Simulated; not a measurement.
Given:

Host crystal: monolayer 1T SnS2, with a band gap (PBE, scalar-relativistic without spin-orbit coupling).

End structure of CH4 on monolayer 1T SnS2, one in a 2x2 cell, started at the site 'over Sn at depth 1.5 Å':

```xyz
17
Lattice="7.4023 0.0000 0.0000 -3.7011 6.4106 0.0000 0.0000 0.0000 22.0000" Properties=species:S:1:pos:R:3 pbc="T T T"
Sn     0.0011    -0.0010    11.0202
Sn    -1.8482     3.2045    11.0072
Sn     3.7021    -0.0021    11.0073
Sn     1.8506     3.2053    11.0000
S      0.0034     2.1423    12.4794
S     -1.8444     5.3381    12.4813
S      3.7003     2.1371    12.4786
S      1.8472     5.3362    12.4795
S      1.8488     1.0636     9.5387
S     -0.0005     4.2738     9.5304
S      5.5558     1.0654     9.5410
S      3.7046     4.2773     9.5386
C      0.0221    -0.0099    15.7009
H      1.0049     0.3036    15.3314
H     -0.7412     0.6897    15.3421
H     -0.2026    -1.0154    15.3279
H      0.0270    -0.0172    16.7964
```

Model: 17-atom slab, 3x3x1 mesh, Fermi-Dirac 0.01 eV, dipole correction, 1 atoms held, the rest relaxed; no symmetry held; no spin, no spin-orbit, no U. At the end no host atom lies within bonding distance. In D3-corrected PBE it is, or lies within 0.03 eV of, the lowest of the starts that converged.

A negative adsorption energy means that the adsorbate is more stable on the surface than in its reference.

Task: Give the change of the step from the bottom to the top vacuum level, against the clean slab at the level PBE with D3(BJ) dispersion.

Result: -0.047 eV

Task: Predict the adsorption energy against CH4(g) from PBE with D3(BJ) dispersion.

Result: -0.13 eV

Task: Estimate the gap of the slab on its k-mesh that PBE with D3(BJ) dispersion returns for this input.

Result: 1.59 eV

Task: What highest filled level below the top vacuum level does PBE with D3(BJ) dispersion give?

Result: 6.79 eV
